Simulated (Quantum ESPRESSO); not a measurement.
**Short convergence ladders for TiHg (P4mm, 2 atoms in the cell)**

```xyz
2
Lattice="3.0246 0.0000 0.0000 0.0000 3.0246 0.0000 0.0000 0.0000 4.1135" Properties=species:S:1:pos:R:3 pbc="T T T"
Ti     1.5123     1.5123     2.1067
Hg     0.0000     0.0000     0.0000
```
Moments meant for the start (each program seeds them in its own way; μB, in the order of the atoms Ti Hg): 1.0 0.0.

Base method: PBEsol, GBRV 1.5 ultrasoft (PBESOL) pseudopotentials (plane waves; Quantum ESPRESSO).

Base settings: ecutwfc = 50 Ry; ecutrho = 400 Ry; occupations = smearing; smearing = fermi-dirac; degauss = 0.0073499 Ry; nspin = 2; potentials = {Ti: ti_pbesol_v1.4.uspp.F.UPF, Hg: hg_pbesol_v1.uspp.F.UPF}; K_POINTS = automatic 5 5 4 0 0 0; conv_thr = 1e-10 Ry; mixing_beta = 0.3.

The count of work is k-points × plane waves × bands × iterations; it is no time. Core times come from one kind of shared machine, to one figure; runs under 30 s give none.

**The k-point mesh**

The second cell is the first with its lattice scaled by 0.98.

Only quantities that move along the ladder and can be compared are tabulated.

The magnetic state is not the same in all runs (site moments differ, or a search went on to a lower state), so steps between rows are not convergence errors alone.

```tsv
K_POINTS	free energy less the last step's (meV/atom)	energy of the compressed cell less the first (meV/atom)	pressure (GPa)	largest difference of a force vector from the last step's (eV/Å)	net moment (μB/atom)	count of work / last	core time / last (rough)
automatic 2 2 2 0 0 0	16.99	-12.88	-5.37	0.024	0.240	0.077	–
automatic 3 3 3 0 0 0	65.36	-19.90	-5.99	0.005	0.170	0.099	0.5
automatic 5 5 4 0 0 0	-14.00	-15.73	-5.57	0.005	0.000	0.35	0.7
automatic 6 6 4 0 0 0	11.67	-12.97	-5.00	0.005	0.255	0.63	1
automatic 7 7 5 0 0 0	-5.17	-13.10	-5.08	0.007	0.365	0.47	0.8
automatic 9 9 7 0 0 0	0.00	-13.72	-5.20	0.000	0.240	1.0	1
```

Coarsest K_POINTS that holds the net moment within 0.05 μB/atom: not settled: the last two steps still differ by 0.12 μB/atom, over half the tolerance, so the ladder does not show it.

**The k-point mesh at a smearing width of 0.05 eV**

In this ladder: degauss = 0.0036749 Ry.

The second cell is the first with its lattice scaled by 0.98.

Only quantities that move along the ladder and can be compared are tabulated.

The net moment ends at 0.27 μB/atom, against 0.00 in the base run. This comes mainly from the base run's coarse mesh, not from the smearing: at the base width the finest mesh also ends magnetic, with 0.240 μB/atom.

The magnetic state is not the same in all runs (site moments differ, or a search went on to a lower state), so steps between rows are not convergence errors alone.

| K_POINTS | free energy less the last step's (meV/atom) | energy of the compressed cell less the first (meV/atom) | pressure (GPa) | largest difference of a force vector from the last step's (eV/Å) | net moment (μB/atom) | count of work / last | core time / last (rough) |
|---|---|---|---|---|---|---|---|
| automatic 4 4 3 0 0 0 | -13.62 | -18.38 | -5.89 | 0.026 | 0.000 | 0.21 | 0.3 |
| automatic 6 6 4 0 0 0 | 16.54 | -13.22 | -5.04 | 0.004 | 0.285 | 0.49 | 0.4 |
| automatic 8 8 6 0 0 0 | -8.38 | -13.39 | -5.19 | 0.009 | 0.335 | 0.76 | 0.6 |
| automatic 10 10 7 0 0 0 | 0.00 | -14.72 | -5.36 | 0.000 | 0.270 | 1.0 | 1 |

Coarsest K_POINTS that holds the net moment within 0.05 μB/atom: not settled: the last two steps still differ by 0.065 μB/atom, over half the tolerance, so the ladder does not show it.

**The mesh under tetrahedron occupations**

In this ladder: occupations = tetrahedra_opt; smearing = default; degauss = default.

Only quantities that move along the ladder and can be compared are tabulated.

```tsv
K_POINTS	free energy less the last step's (meV/atom)	pressure (GPa)	largest difference of a force vector from the last step's (eV/Å)	net moment (μB/atom)	count of work / last	core time / last (rough)
automatic 5 5 4 0 0 0	23.79	-4.82	0.040	0.260	0.11	0.2
automatic 7 7 5 0 0 0	13.88	-4.85	0.024	0.390	0.17	0.3
automatic 11 11 8 0 0 0	1.27	-4.99	0.006	0.370	1.1	1
automatic 13 13 10 0 0 0	0.00	-4.98	0.000	0.375	1.0	1
```

Coarsest K_POINTS that holds the pressure within 0.05 GPa of the last step, with all finer ones: automatic 11 11 8 0 0 0; the step before is off by 0.13 GPa.

Coarsest K_POINTS that holds the free energy within 5 meV/atom of the last step, with all finer ones: automatic 11 11 8 0 0 0; the step before is off by 14 meV/atom.

Coarsest K_POINTS that holds the forces within 0.02 eV/Å of the last step, with all finer ones: automatic 11 11 8 0 0 0; the step before is off by 0.024 eV/Å.

On the base run: the starting cell comes from a database of computed structures (which also holds hypothetical and non-ambient phases and stackings), without a prior relaxation at this level. Its lattice was rescaled by up to half a per cent. One atom was moved a little off its site on purpose. The starting moments vanished: the run ended non-magnetic, while all finer meshes at the same smearing ended with a moment. In the base run, with a pressure of about -6 GPa the cell is away from its equilibrium volume at this level. Without a gap this mesh is coarse (it stands for a supercell whose shortest vector is 15 Å).
